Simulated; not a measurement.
A structure of CaSi2 (0 0 1) on silicon (1 1 1) (film strained to the substrate, started from cuts of the bulks and a machine-learned relaxation) off equilibrium:

```xyz
28
Lattice="3.8679 0.0000 -0.0012 1.9339 3.3497 0.0729 2.7199 2.4299 46.0657" Properties=species:S:1:pos:R:3 pbc="T T T"
Si     2.4264     3.5418     1.7499
Si     4.4275     2.6050     0.6953
Si     2.4633     1.0900     4.8943
Si     2.4595     3.3478     4.1518
Si     4.4174     2.0997     8.0834
Si     2.4806     1.0051     7.2687
Si     2.4994     3.1177    11.2616
Si     4.4321     2.0234    10.4503
Si     2.3947     0.6205    14.6062
Si     2.4937     2.9745    13.6385
Ca     5.7325     2.3434    38.3228
Ca     5.7634     4.6107    33.1020
Si     3.7964     3.3998    40.4210
Si     3.8410     3.4922    31.0201
Si     5.7442     4.6027    36.1978
Si     5.7458     2.3839    35.2211
Ca     3.8239     3.5997    18.0758
Ca     5.7367     2.1326    43.2642
Si     5.7658     4.6838    20.1510
Si     5.7308     4.4934    41.2320
Si     1.8820     2.5192    16.0214
Si     3.8178     3.1774    45.3489
Ca     5.7803     4.6243    28.2057
Ca     3.8390     3.5295    22.9450
Si     5.7758     2.3872    30.2082
Si     1.8989     2.4361    20.8798
Si     3.8481     3.5097    26.0260
Si     5.7815     4.6373    25.1254
```

The numbers are results of PBE (plane waves to 420 eV, PAW), not measurements. No spin–orbit coupling; the runs are not spin-polarised. Its k-point mesh 9×9×1, Fermi–Dirac width 0.05 eV.

**Question.** What forces act on the atoms (eV/Å, in the order given), and what is the pressure?

**Answer.** 
| atom | Fx | Fy | Fz |
|---|---|---|---|
| Si1 | -0.316 | -0.134 | 0.166 |
| Si2 | 0.228 | -0.139 | 0.180 |
| Si3 | -0.039 | 0.053 | -0.076 |
| Si4 | 0.128 | 0.068 | -0.053 |
| Si5 | -0.040 | 0.000 | -0.041 |
| Si6 | 0.029 | 0.009 | -0.026 |
| Si7 | -0.157 | -0.064 | -0.054 |
| Si8 | 0.015 | -0.039 | 0.093 |
| Si9 | -0.140 | 0.072 | -0.113 |
| Si10 | 0.342 | 0.166 | -0.009 |
| Ca11 | 0.007 | -0.048 | 0.088 |
| Ca12 | -0.004 | -0.002 | -0.084 |
| Si13 | 0.009 | -0.032 | -0.254 |
| Si14 | -0.006 | 0.009 | 0.190 |
| Si15 | 0.005 | -0.037 | 0.265 |
| Si16 | 0.003 | -0.005 | -0.237 |
| Ca17 | 0.099 | 0.057 | -0.269 |
| Ca18 | -0.090 | 0.022 | 0.263 |
| Si19 | -0.005 | 0.013 | -0.177 |
| Si20 | 0.009 | -0.052 | 0.186 |
| Si21 | -0.150 | -0.147 | 0.340 |
| Si22 | 0.093 | 0.194 | -0.452 |
| Ca23 | -0.005 | 0.000 | 0.114 |
| Ca24 | 0.004 | 0.022 | -0.083 |
| Si25 | -0.005 | 0.000 | -0.169 |
| Si26 | -0.001 | 0.005 | 0.214 |
| Si27 | -0.007 | -0.032 | 0.272 |
| Si28 | -0.007 | 0.040 | -0.273 |

Pressure: 0.06 GPa.
